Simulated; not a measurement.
Starting structure for O2 on monolayer 1H MoS2, one in a 3x3 cell, started at the site 'over Mo at depth 1.6 Å'.

Host crystal: monolayer 1H MoS2, with a band gap (PBE, scalar-relativistic without spin-orbit coupling).

```
CELL_PARAMETERS angstrom
      9.55396     0.00000     0.00000
     -4.77698     8.27397     0.00000
      0.00000     0.00000    22.50000
ATOMIC_POSITIONS crystal
  Mo 0.11111 0.22222 0.50000
  Mo 0.11111 0.55556 0.50000
  Mo 0.11111 0.88889 0.50000
  Mo 0.44444 0.22222 0.50000
  Mo 0.44444 0.55556 0.50000
  Mo 0.44444 0.88889 0.50000
  Mo 0.77778 0.22222 0.50000
  Mo 0.77778 0.55556 0.50000
  Mo 0.77778 0.88889 0.50000
  S  0.22222 0.11111 0.56945
  S  0.22222 0.44444 0.56945
  S  0.22222 0.77778 0.56945
  S  0.55556 0.11111 0.56945
  S  0.55556 0.44444 0.56945
  S  0.55556 0.77778 0.56945
  S  0.88889 0.11111 0.56945
  S  0.88889 0.44444 0.56945
  S  0.88889 0.77778 0.56945
  S  0.22222 0.11111 0.43055
  S  0.22222 0.44444 0.43055
  S  0.22222 0.77778 0.43055
  S  0.55556 0.11111 0.43055
  S  0.55556 0.44444 0.43055
  S  0.55556 0.77778 0.43055
  S  0.88889 0.11111 0.43055
  S  0.88889 0.44444 0.43055
  S  0.88889 0.77778 0.43055
  O  0.11111 0.22222 0.62190
  O  0.18961 0.22222 0.66634
```

The numbers are results of PBE with D3(BJ) dispersion (plane waves to 420 eV, PAW), not measurements.

Model: 29-atom slab, 2x2x1 mesh, Fermi-Dirac 0.01 eV, dipole correction, 1 atoms held, the rest relaxed; no symmetry held; spin-polarised from one start with parallel moments (other orders not tried), no spin-orbit, no U. Held atoms (counted from 1): 5.

Task: Which atoms move most when this structure relaxes, how far, and what energy is gained?

Result: the energy falls by 2.74 eV. The run ends with a moment of 2.0 μB a cell. At the end no host atom lies within bonding distance. In D3-corrected PBE it is, or lies within 0.03 eV of, the lowest of the starts that converged. Moves over a fifth of the largest (Å, atoms counted from 1):

| atom | Δx | Δy | Δz |
|---|---|---|---|
| O28 | -0.21 | 0.07 | 1.97 |
| O29 | 0.22 | 0.39 | 0.99 |

Path of the relaxation:

```json
[
 {"step": "1", "E − E_final (eV)": "2.742", "largest force component (eV/Å)": "4.310"},
 {"step": "4", "E − E_final (eV)": "0.588", "largest force component (eV/Å)": "1.651"},
 {"step": "6", "E − E_final (eV)": "0.182", "largest force component (eV/Å)": "0.649"},
 {"step": "9", "E − E_final (eV)": "0.014", "largest force component (eV/Å)": "0.096"},
 {"step": "11", "E − E_final (eV)": "0.005", "largest force component (eV/Å)": "0.085"},
 {"step": "15", "E − E_final (eV)": "0.002", "largest force component (eV/Å)": "0.270"},
 {"step": "17", "E − E_final (eV)": "0.000", "largest force component (eV/Å)": "0.003"},
 {"step": "21", "E − E_final (eV)": "0.000", "largest force component (eV/Å)": "0.002"}
]
```
